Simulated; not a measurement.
For CaO (Fm-3m, No. 225, 8 atoms in the cell; start mp-1079707), PBEsol (plane waves, PAW) gives:

```
Property                    Value
-------------------  ------------
lattice parameter a       4.767 Å
bulk modulus B0           116 GPa
cohesive energy      5.79 eV/atom
band gap                  3.54 eV
```

What does r²SCAN (plane waves, PAW) give for the same quantities?


- lattice constant a: 4.795 Å (rises by 0.6 %)
- bulk modulus: 117 GPa (stays essentially unchanged)
- cohesive energy: 5.68 eV/atom (falls by 0.11 eV/atom)
- band gap: 4.20 eV (rises by 0.66 eV)

Changes are worked out from the printed values.

Unless a cell is named, each level is at its own relaxed cell (PBEsol 13.54, r²SCAN 13.78 Å³/atom).

Density-functional gaps are differences of (generalised) Kohn–Sham levels.

Caveats: the bulk modulus is −V dP/dV from two relaxed cells at ±2 % in volume (PBEsol, r²SCAN); the relaxation could not lower the start's symmetry, so the cell can be a saddle point above a distorted one (PBEsol, r²SCAN). The program's density-functional and Hartree–Fock values are scalar-relativistic unless marked +SOC, with PAW data made under PBE.

A start named mp-… is a Materials Project structure, which need not be a measured phase.
